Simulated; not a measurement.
```
CELL_PARAMETERS angstrom
      3.96653     0.00000     0.00000
      0.00000     3.96653     0.00000
      0.00000     0.00000    33.78732
ATOMIC_POSITIONS crystal
  Pb 0.00000 0.00000 0.00581
  O  0.50000 0.50000 0.98558
  Ti 0.50000 0.50000 0.06298
  O  0.50000 0.00000 0.05135
  O  0.00000 0.50000 0.05135
  Pb 0.00000 0.00000 0.13450
  O  0.50000 0.50000 0.11465
  Ti 0.50000 0.50000 0.19180
  O  0.50000 0.00000 0.18014
  O  0.00000 0.50000 0.18014
  Pb 0.00000 0.00000 0.26331
  O  0.50000 0.50000 0.24348
  Ti 0.50000 0.50000 0.32058
  O  0.50000 0.00000 0.30893
  O  0.00000 0.50000 0.30893
  Pb 0.00000 0.00000 0.39196
  O  0.50000 0.50000 0.37225
  Ti 0.50000 0.50000 0.44902
  O  0.50000 0.00000 0.43765
  O  0.00000 0.50000 0.43765
  Na 0.00000 0.00000 0.51219
  O  0.50000 0.50000 0.50030
  Nb 0.50000 0.50000 0.56712
  O  0.50000 0.00000 0.56011
  O  0.00000 0.50000 0.56011
  Na 0.00000 0.00000 0.63333
  O  0.50000 0.50000 0.62150
  Nb 0.50000 0.50000 0.68827
  O  0.50000 0.00000 0.68120
  O  0.00000 0.50000 0.68120
  Na 0.00000 0.00000 0.75450
  O  0.50000 0.50000 0.74265
  Nb 0.50000 0.50000 0.80944
  O  0.50000 0.00000 0.80237
  O  0.00000 0.50000 0.80237
  Na 0.00000 0.00000 0.87565
  O  0.50000 0.50000 0.86383
  Nb 0.50000 0.50000 0.93072
  O  0.50000 0.00000 0.92340
  O  0.00000 0.50000 0.92340
```

These are PBE (plane waves to 420 eV, PAW) values and carry that method's errors. Scalar-relativistic, without spin–orbit coupling; the runs are not spin-polarised; with elements this heavy it can move edges by tenths of an eV. Its k-point mesh 9×9×1, Fermi–Dirac width 0.05 eV.

Task: This cell holds two materials in layers. Name them, and give the cell's band gap on this k-point mesh.

Result: A (001) superlattice of 4 unit cells of PbTiO3 and 4 of NaNbO3 (both in the cubic perovskite type), in-plane lattice that of PbTiO3; the cell holds Pb4O24Ti4Na4Nb4 (PbTiO3 and NaNbO3 held in this type, which need not be the stable form; untilted, as the cell's symmetry holds it, where a distortion can lie lower; ending in P4mm with a mean c/a of 1.06, so no longer cubic).
The gap is 1.6 eV on this mesh, which leaves out the zone edge, so the full gap can be smaller. No band offset is given, since the middle of a layer isn't like its bulk (the averaged potential bends, or planes rumple or pair).
